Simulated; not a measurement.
Cubic perovskite BaHfO₃, treated with LDA (plane waves, PAW).

Numerical settings: plane-wave cutoff 520 eV, 6×6×6 k mesh, perturbation theory, scalar-relativistic PAW data made under PBE.

Computed at the level's own relaxed cell.

Space group Pm-3m (No. 221); a = b = c = 4.122 Å, α = β = γ = 90.00°

```json
[
 {"atom": "Ba", "site": "1a", "symmetry": "m-3m", "x": "0.0000", "y": "0.0000", "z": "0.0000"},
 {"atom": "Hf", "site": "1b", "symmetry": "m-3m", "x": "0.5000", "y": "0.5000", "z": "0.5000"},
 {"atom": "O", "site": "3c", "symmetry": "4/mm.m", "x": "0.0000", "y": "0.5000", "z": "0.5000"}
]
```

Harmonic phonon frequencies (cm⁻¹; i marks an imaginary mode; at Γ without the LO shift):

```csv
q point,frequencies
Γ,0 0 0 104 104 104 184 184 184 190 190 190 545 545 545
X,85 85 94 94 139 184 202 202 234 267 267 396 534 534 760
M,72 85 85 85 108 186 186 280 280 294 294 411 521 613 807
R,47i 47i 47i 105 105 105 224 224 224 368 368 368 603 603 835
```

Imaginary modes appear, so the structure is dynamically unstable at this level.

Note: the relaxation could not lower the start's symmetry, so the cell can be a saddle point above a distorted one; the run finds an imaginary mode (47i cm⁻¹), so the cell is a saddle point at this level.
